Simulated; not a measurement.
A self-consistent single point of Bi2Te3 (R-3m, 5 atoms in the cell) with the unnamed code.

Method of the run: HSE06 (plane waves, PAW; the unnamed code).

```xyz
5
Lattice="2.1998 1.2700 10.7073 -2.1998 1.2700 10.7073 0.0000 -2.5401 10.7073" Properties=species:S:1:pos:R:3 pbc="T T T"
Bi     0.0000     0.0000    19.3749
Bi     0.0000     0.0000    12.7469
Te     0.0000     0.0000    25.1576
Te     0.0000     0.0000     6.9642
Te     0.0000     0.0000     0.0000
```

Reference input (self-consistent single point, DFT, HSE06, plane waves, default PAW files): basis.ecutwfc = 420 eV; kpoints.mp_grid.grid = 3 3 3; hamiltonian.xc = hse06; hamiltonian.pseudopotentials = {kind: paw}, with the files named one by one; scf.occupations.method = gaussian; scf.occupations.width = 0.05 eV. This run's input differs from it in these lines:

Unnamed-code input:
```diff
@@ -15,3 +15,3 @@
 kpoints:
-  mp_grid: { grid: [3, 3, 3] }
+  mp_grid: { grid: [4, 4, 4] }
 hamiltonian:
```

Output, abridged:

```
   [... inner SCF lines left out ...]
SCF 1 stopped early in 5 iterations: F = -45734.166700 eV  dr2 = 1.60e-5
Functional: x = pbe(κ = 0.804, μ = 0.2195149727645171) + 0.25 (exact − pbe) at short range (hse, ω = 0.20786987370883472 Å⁻¹), c = pbe(β = 0.06672455060314922); HSE06 as pw.x's `hse` composes it (authors' and Libxc's form: `xc: wpbeh`)
Exchange kernel: α = 0.2500, screened, ω = 0.2079 Å⁻¹, Wigner–Seitz truncation, v(0) = 1041.7455 eV·Å³, q-mesh 4×4×4, nearest image of the exchange supercell L = 17.60 Å, pair-density grid 27×27×72, without the augmentation charges, whose exchange [...]
SCF 2 stopped early in 9 iterations: F = -45754.892426 eV  dr2 = 2.85e-6
hybrid outer 1: dexx = +1.490e-2 eV, tail = 1.57e-4 eV
Exchange kernel: α = 0.2500, screened, ω = 0.2079 Å⁻¹, Wigner–Seitz truncation, v(0) = 1041.7455 eV·Å³, q-mesh 4×4×4, nearest image of the exchange supercell L = 17.60 Å, pair-density grid 27×27×72, without the augmentation charges, whose exchange [...]
SCF 3 converged in 5 iterations: F = -45754.892188 eV  dr2 = 2.40e-9
hybrid outer 2: dexx = +9.922e-7 eV, tail = 2.35e-8 eV, Δε = 2.48e-3 eV (about 6.54e-5 eV left of the loop's levels), ΔF = 6.69e-3 eV/Å (tail 7.49e-4)
solve of the band table under the exchange operator …
hybrid SCF converged: 2 outer / 14 inner (+5 warm-up), last move |dexx| = 9.92e-7 eV, tail = 2.35e-8 eV
Stability not checked (fock_operator)
Free energy (F): -45754.892188 eV
Frozen-core exchange: fock
Internal energy: -45754.892188 eV  (E = F + TS)
E sigma→0 (E₀):  -45754.892188 eV
Fermi energy:    8.371490 eV
--- Forces (eV/Å), atoms counted from 1 ---
   [... lines left out ...]
  atom   5  Te    -0.00000000    -0.00000000     0.00000000
--- Stress (GPa, compression-positive) ---
       -0.276070       0.000000       0.000000
        0.000000      -0.276070       0.000000
        0.000000       0.000000      -0.317053
  P = ⅓ Tr σ = -0.2897 GPa (-2.897 kbar)
  The stress holds the Pulay correction. Without it, at fixed plane waves, as pw.x and ABINIT print it: P = -0.3189 GPa
```

The run converged, with 19 iterations in all over 3 SCF loops. Against the reference run the free energy falls by 4.1 meV/atom, the pressure goes from -0.26 to -0.29 GPa while the zz stress (positive for compression) goes from -0.76 to -0.32 GPa, the largest force goes from 0.262 to 0.107 eV/Å and the gap on the mesh goes from 1.039 to 1.023 eV.

The starting cell comes from a database of computed structures (which also holds hypothetical and non-ambient phases and stackings), without a prior relaxation at this level. Its lattice was rescaled by a random factor within 2.5 % of one. Spin-orbit coupling is off. The unnamed code's pressure includes its estimate of the finite-basis (Pulay) stress.

Cost on one core of a shared machine: roughly 5 min.
